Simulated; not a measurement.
Cell and atoms of liquid or glassy (it is in mid-quench) Ga24O37Mg: The frame is taken from the quench, at a set temperature of 1740 K (mean kinetic temperature of the ramp that ends there 1900 K), run with the CHGNet potential and a short-range wall. O atoms were pushed apart under 1.9 Å during the dynamics, to hinder bonds among them. The volume is set by the preparation, not predicted. It is a model cell: composition and starting density were chosen by hand, and all elements were melted together. The stretch lasted under a few ps.

```
Ga24MgO37
1.0
    9.16236     0.00000     0.00000
    0.00000     9.16236     0.00000
    0.00000     0.00000     9.16236
Ga O Mg
24 37 1
Direct
  0.16682   0.99025   0.24387
  0.55720   0.11133   0.98222
  0.07017   0.46893   0.61110
  0.56026   0.81748   0.46801
  0.42321   0.65865   0.11435
  0.87604   0.05523   0.40307
  0.08263   0.78595   0.66983
  0.57087   0.44504   0.35154
  0.41705   0.87162   0.81856
  0.71109   0.60302   0.93491
  0.22581   0.15030   0.53598
  0.81713   0.29034   0.84529
  0.15915   0.14854   0.85543
  0.77687   0.59349   0.65013
  0.85513   0.38790   0.18910
  0.20115   0.50223   0.89340
  0.20195   0.36256   0.19399
  0.66537   0.82668   0.13423
  0.22897   0.62363   0.37539
  0.46206   0.09760   0.27537
  0.49411   0.51411   0.62220
  0.64870   0.09284   0.60431
  0.06867   0.73408   0.05475
  0.88771   0.04752   0.09389
  0.46643   0.91073   0.18565
  0.03952   0.48741   0.22201
  0.83588   0.14049   0.58736
  0.71368   0.98896   0.98617
  0.51035   0.34512   0.51165
  0.32509   0.50259   0.72385
  0.64621   0.98342   0.39625
  0.05485   0.63511   0.81574
  0.18395   0.26022   0.71093
  0.58611   0.58810   0.18054
  0.86492   0.68921   0.04524
  0.62222   0.51905   0.77100
  0.76908   0.45129   0.35765
  0.55850   0.22493   0.14852
  0.06705   0.64467   0.52143
  0.39843   0.04639   0.90192
  0.56862   0.90549   0.67179
  0.91402   0.18710   0.25436
  0.39522   0.68784   0.48313
  0.84809   0.87303   0.24837
  0.95260   0.15628   0.89697
  0.20108   0.95489   0.73440
  0.39065   0.02682   0.47821
  0.11148   0.30698   0.45736
  0.62814   0.21951   0.81569
  0.33662   0.52411   0.27592
  0.17029   0.78626   0.25841
  0.89555   0.42016   0.68231
  0.05753   0.96863   0.43690
  0.24885   0.65045   0.01534
  0.54175   0.73833   0.94920
  0.15921   0.33366   0.98246
  0.67354   0.64322   0.46268
  0.87220   0.77401   0.65029
  0.08530   0.97952   0.05656
  0.80070   0.41111   0.99437
  0.26727   0.15882   0.20561
  0.88028   0.77893   0.41363
```

These are PBE, scalar-relativistic without spin-orbit coupling (plane waves to 420 eV, PAW) values and carry that method's errors. Sampling: the zone centre alone; Fermi-Dirac width 0.1 eV; no spin polarisation.

**Question.** What static pressure (without the ions' kinetic part) does the frame have on this sampling and cutoff?

**Answer.** 0.38 GPa

**Question.** What forces act on the atoms?

**Answer.** 
```
atom     Fx     Fy     Fz
----  -----  -----  -----
Ga1   -0.61  -1.25   1.16
Ga2    1.32   2.27  -0.52
Ga3    1.97  -4.18  -0.33
Ga4   -2.35  -0.06   1.75
Ga5   -2.09   1.38  -0.16
Ga6   -0.52   2.00   1.31
Ga7   -0.47   1.53   1.82
Ga8    1.00   1.05  -1.71
Ga9    0.62   0.64  -1.57
Ga10   0.71  -0.72   2.10
Ga11  -0.19   0.11   0.36
Ga12   0.20  -1.33  -2.87
Ga13  -1.15  -2.62   3.41
Ga14   1.40   0.02  -1.30
Ga15   1.25   0.46   1.33
Ga16   0.60  -0.21  -3.18
Ga17  -1.28  -0.71   0.39
Ga18   0.69   1.35  -0.44
Ga19  -4.55   5.26   3.96
Ga20   0.09  -0.75   1.44
Ga21  -3.38   0.04  -0.47
Ga22  -1.53  -0.30   1.89
Ga23  -1.41   1.01   0.97
Ga24   0.57   0.35  -2.15
O25    0.99  -2.06  -0.49
O26    0.67  -0.19  -0.59
O27   -0.20  -0.59  -1.17
O28    1.58  -1.58   2.37
O29   -0.17   0.13  -0.37
O30   -1.62   0.71   0.78
O31    1.20   1.45   0.66
O32    1.07  -0.21   0.63
O33    0.93   0.93  -3.13
O34    2.02   0.05   0.09
O35   -1.21   0.64  -0.53
O36    2.13   1.00   0.14
O37    0.78  -2.09  -1.52
O38   -0.05   0.27   1.41
O39    1.68   0.19  -2.64
O40   -2.53   0.08   0.05
O41   -0.47  -0.57  -0.12
O42   -0.61  -0.53  -2.31
O43    0.77   0.10   1.30
O44   -1.01   2.02  -2.45
O45   -0.14  -0.80   0.89
O46   -0.23  -2.24  -0.37
O47   -1.49   2.64  -1.18
O48    1.10   1.00  -0.36
O49    0.38  -0.53  -1.17
O50    3.44  -6.10  -4.71
O51   -0.22  -1.08  -1.19
O52   -2.01   0.65   0.66
O53    0.34   0.63  -0.25
O54    1.32   0.75   0.24
O55   -0.32   0.16   0.10
O56    1.12  -0.13   1.62
O57    0.27   1.46   2.13
O58   -0.55   0.50  -0.80
O59   -0.72  -1.74  -0.01
O60   -0.86   1.79   1.57
O61    0.45   0.96   0.92
Mg62   1.27  -3.01   2.62
```
(forces in eV/Å)
